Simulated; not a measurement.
NiAs-type CoSb: properties by level of theory

| level (code) | equilibrium lattice constant a (Å) | lattice parameter c (Å) | bulk modulus B0 (GPa) | cohesive energy (eV/atom) |
|---|---|---|---|---|
| BLYP | 3.955 | 5.320 | 108 | – |
| PBE | ___ | ___ | 133 | 3.99 |
| PBEsol | 3.825 | 5.119 | 152 | 4.68 |
| PBE-D3(BJ) | 3.833 | 5.133 | 148 | 4.52 |
| PBEsol-D3(BJ) | 3.781 | 5.067 | 167 | ___ |
| r²SCAN-D4 | 3.834 | 5.137 | 149 | ___ |

### Question
Some entries are withheld; supply them.

### Answer

- PBE, equilibrium lattice constant a (Å): 3.881
- PBE, lattice parameter c (Å): 5.194
- PBEsol-D3(BJ), cohesive energy (eV/atom): 5.19
- r²SCAN-D4, cohesive energy (eV/atom): 3.84

The program's density-functional and Hartree–Fock values are scalar-relativistic unless marked +SOC, with PAW data made under PBE.

The crystal itself was run without spin with BLYP, PBE, PBEsol, PBE-D3(BJ), PBEsol-D3(BJ), r²SCAN-D4; a magnetic state was not tried in these runs.

Free atoms are spin-polarised, in the lowest state found; at levels without +SOC their spin–orbit coupling is left out.
